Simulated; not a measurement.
# HfC, response to strain

The reference is HfC in the rock salt structure (space group Fm-3m, No. 225; relaxed with 0.1 eV smearing).

```xyz
2
Lattice="0.0000 2.3257 2.3257 2.3257 0.0000 2.3257 2.3257 2.3257 0.0000" Properties=species:S:1:pos:R:3 pbc="T T T"
C      0.0000     0.0000     0.0000
Hf     2.3257     2.3257     2.3257
```

Cartesian axes are those of the cell as printed.

Strains are applied to the cell and any free atomic positions relax.

The values are results of DFT with PBE, PAW potentials and a 420 eV plane-wave cutoff, scalar-relativistic without spin-orbit coupling, not measurements.

Candidates:
(a) isotropic strain −4.59 %
(b) strain tensor (xx, yy, zz, yz, xz, xy) = (+0.25, +0.96, +1.57, +0.41, −0.54, +0.41) %
(c) tensor shear ε_yz = −1.37 %

Notes on the quantities. energy relative to the base: free energy F.

### Question
Order them by energy relative to the base, lowest first.

### Answer
(c) tensor shear ε_yz = −1.37 % (+5.0 meV/atom), (b) strain tensor (xx, yy, zz, yz, xz, xy) = (+0.25, +0.96, +1.57, +0.41, −0.54, +0.41) % (+9.7 meV/atom), (a) isotropic strain −4.59 % (+200 meV/atom)

Stability against distortions was not tested. All final runs are without spin polarisation.
